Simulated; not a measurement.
**TaC: response to strain and stress**

Take TaC in the rock salt structure (space group Fm-3m, No. 225; a = 4.476 Å; relaxed with 0.1 eV smearing) as the base. Axes: x, y, z lie along the cube axes.

Atoms relax in every strained cell; under biaxial strain the out-of-plane vector relaxes, under stress the whole cell.

Computed with PBE/PAW, scalar-relativistic without spin-orbit coupling.

Candidates:
(a) biaxial strain −0.66 %, plane normal [001]
(b) isotropic strain +5.07 %
(c) biaxial strain +1.73 %, plane normal [111]
(d) isotropic strain +1.74 %
(e) uniaxial strain ε_zz = −4.29 %

Notes on the quantities. energy relative to the base: free energy F.

Problem. Order them by energy relative to the base, lowest first.

Solution. (a) biaxial strain −0.66 %, plane normal [001] (+2.5 meV/atom), (c) biaxial strain +1.73 %, plane normal [111] (+12 meV/atom), (d) isotropic strain +1.74 % (+29 meV/atom), (e) uniaxial strain ε_zz = −4.29 % (+55 meV/atom), (b) isotropic strain +5.07 % (+0.223 eV/atom)

Each relaxation kept the symmetry of its starting cell; stability was not tested.
